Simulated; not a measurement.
Fe8N, element substitutions

The parent structure is Fe$_{8}$N (space group I4/mmm, No. 139; a = 5.5688 Å, c = 6.1432 Å; ferromagnetic; a cell from a computed database, its experimental status unchecked).

Each row replaces one element on all its sites; cell and atoms are relaxed.

The values are results of PBEsol, spin-orbit coupling left out, not measurements.

| change | volume per atom | space group |
|---|---|---|
| base | 10.58 Å³ | I4/mmm (No. 139) |
| Fe → Os | 13.13 Å³ | Fm-3m (No. 225) |
| N → As | 12.78 Å³ | I4/mmm (No. 139) |
| Fe → B | (withheld) | I4/mmm (No. 139) |

### Question
Complete the table.

### Answer

- Fe → B, volume per atom: 6.72 Å³

The magnetic state is the one reached from the starting moments; the real material's order can differ, and small cells can't hold many antiferromagnetic ones. No phonon test of stability was made. As relaxed here, Os8N, Fe8As and B8N are hypothetical phases, not in the database extracts checked. Spin-polarised in the final run: base and Fe8As; the other runs are not. An odd electron count without spin: Os8N and B8N. Os8N (from I4/mmm to cubic Fm-3m) and B8N changed shape or symmetry markedly on relaxing and may have left the parent's structure type.
